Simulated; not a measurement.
Take TiAl (space group P4/mmm, No. 123; relaxed with 0.1 eV smearing) as the base.

```yaml
crystal:
  lattice:
    - [2.81271, 0.00000, 0.00000]
    - [0.00000, 2.81271, 0.00000]
    - [0.00000, 0.00000, 4.06160]
  atoms:
    - { symbol: Ti, position: [0.00000, 0.00000, 0.00000] }
    - { symbol: Al, position: [0.50000, 0.50000, 0.50000] }
```

Cartesian axes are those of the cell as printed.

The values are results of Kohn–Sham DFT with the r2SCAN functional, run with PAW and 500 eV plane waves, without spin-orbit coupling, not measurements.

For the base:

The shortest interatomic distance comes out as 5.315 bohr. The pressure is 0.0 GPa.

Perturbation: tensor shear ε_xz = +1.14 % (engineering shear γ = 0.0228), atoms relaxed at fixed cell.

Question: What does the calculation give for the shortest interatomic distance after the change?

Answer: The shortest interatomic distance is still 5.315 bohr.

Question: How does this affect the energy relative to the base?

Answer: The energy rises by 3.2 meV/atom.

Question: What does the calculation give for the pressure after the change?

Answer: The pressure (mean of the normal stresses, compression positive) hardly moves (0.1 GPa after the shear, 0.0 GPa in the base).

The sheared cell carries an imposed strain; the base is relaxed. Whether these cells are dynamically stable was not tested. The final runs are not spin-polarised.
